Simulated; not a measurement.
Starting structure for the (21-31) surface of hcp Ti in its 1x1 cell, outermost plane spacing 0.16 Å in the ideal cut.

```xyz
24
Lattice="5.5020 0.0000 0.0000 -1.5782 6.7121 0.0000 0.0000 0.0000 27.0000" Properties=species:S:1:pos:R:3 pbc="T T T"
Ti     3.3374     3.1952     8.2407
Ti     2.1559     5.8158     8.3977
Ti    -0.5951     5.4941     9.1827
Ti    -0.1984     1.4025     9.3397
Ti     2.5527     1.0809    10.1246
Ti     1.3712     3.7014    10.2816
Ti     4.1222     3.3798    11.0666
Ti     2.9407     6.0003    11.2236
Ti     0.1897     5.6787    12.0086
Ti     0.5864     1.5870    12.1655
Ti     3.3374     1.2654    12.9505
Ti     2.1559     3.8859    13.1075
Ti    -0.5951     3.5643    13.8925
Ti     3.7255     6.1848    14.0495
Ti     0.9744     5.8632    14.8345
Ti     1.3712     1.7716    14.9914
Ti     4.1222     1.4499    15.7764
Ti     2.9407     4.0704    15.9334
Ti     0.1897     3.7488    16.7184
Ti    -0.9918     6.3693    16.8754
Ti     1.7592     6.0477    17.6603
Ti     2.1559     1.9561    17.8173
Ti     4.9069     1.6344    18.6023
Ti     3.7255     4.2550    18.7593
```

Level of theory: PBE (plane waves to 420 eV, PAW).

Model: 24-atom slab, 10.5 Å thick at the start, 7x6x1 mesh, Fermi-Dirac 0.1 eV, dipole correction, all atoms relaxed; symmetry of the start imposed; no spin, no spin-orbit, no U.

**Question.** Which atoms move most when this structure relaxes, how far, and what energy is gained?

**Answer.** the energy falls by 0.76 eV. Moves over a fifth of the largest (Å, atoms counted from 1):

| atom | Δx | Δy | Δz |
|---|---|---|---|
| Ti1 | -0.21 | -0.19 | 0.19 |
| Ti24 | 0.21 | 0.19 | -0.19 |
| Ti2 | 0.11 | 0.07 | 0.16 |
| Ti23 | -0.11 | -0.07 | -0.16 |
| Ti3 | -0.03 | -0.18 | 0.02 |
| Ti22 | 0.03 | 0.18 | -0.02 |
| Ti7 | -0.06 | -0.04 | -0.05 |
| Ti18 | 0.06 | 0.04 | 0.05 |
| Ti4 | 0.05 | -0.02 | 0.05 |
| Ti21 | -0.05 | 0.02 | -0.05 |

Path of the relaxation:

```
step  E − E_final (eV)  largest force component (eV/Å)
----  ----------------  ------------------------------
1                0.760                           1.092
2                0.110                           0.247
3                0.033                           0.113
4                0.006                           0.039
5                0.002                           0.029
6                0.000                           0.011
```
